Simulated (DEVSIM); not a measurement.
**Schottky contact on n-type CdTe**

Device: Schottky contact on n-type CdTe, at 250 K.

```tsv
layer (left to right)	material	thickness (μm)	Nd (cm⁻³)	τn (s)	τp (s)
1	CdTe	2.60	3.6e16	3.6e-10	3.6e-10
```

Left contact: Schottky, work function 4.99 eV, emission velocity 7.1e6 cm/s. Right contact: ohmic. Voltage is applied to the left contact. Recombination: SRH at mid-gap, radiative. Mobility is constant in doping.

This is a model device: material constants are rounded textbook-type values typed into the input, and sizes, dopings and lifetimes were drawn at random. Values at 300 K; Nc and Nv go as T^1.5, mobilities as T to minus their exponent, the gap by Varshni's rule with the affinity fixed.

```csv
parameter,CdTe
gap (eV),1.5
affinity (eV),4.28
permittivity,10.2
Nc (cm⁻³),8e17
Nv (cm⁻³),1.8e19
μn (cm²/Vs),1000
μp (cm²/Vs),80
T exponent of μn,1.7
T exponent of μp,1.5
B (cm³/s),1e-10
Varshni α (eV/K),0.00031
Varshni β (K),108
```

Model (solved in DEVSIM): 1D drift-diffusion, Boltzmann statistics, complete ionisation; no tunnelling, impact ionisation, image-force lowering or self-heating. Metal contacts follow the ideal Schottky-Mott rule: no Fermi-level pinning, no interface dipoles.

```
Quantity                                            Value
---------------------------------------------  ----------
Potential step across the device at zero bias     0.649 V
Largest field in the device at zero bias       89000 V/cm
Dark forward voltage at 1 A/cm²                   0.423 V
Dark forward voltage at 100 A/cm²                 0.528 V
```

Dark reverse current:

| V (V) | J (A/cm²) |
|---|---|
| -0.04 | -2.7e-9 |
| -0.10 | -3.2e-9 |
| -0.20 | -3.2e-9 |
| -0.30 | -3.2e-9 |
| -0.40 | -3.2e-9 |
| -0.60 | -3.2e-9 |
| -0.80 | -3.2e-9 |
| -1.00 | -3.3e-9 |
| -1.30 | -3.3e-9 |
| -1.60 | -3.3e-9 |
| -2.00 | -3.3e-9 |

Dark forward current:

(V (V), J (A/cm²)): (0.05, 2.9e-8); (0.10, 3.2e-7); (0.15, 3.3e-6); (0.20, 3.4e-5); (0.25, 0.00034); (0.30, 0.0035); (0.35, 0.035); (0.40, 0.35); (0.45, 3.5); (0.50, 34); (0.55, 240); (0.60, 880); (0.65, 1900); (0.70, 3100)
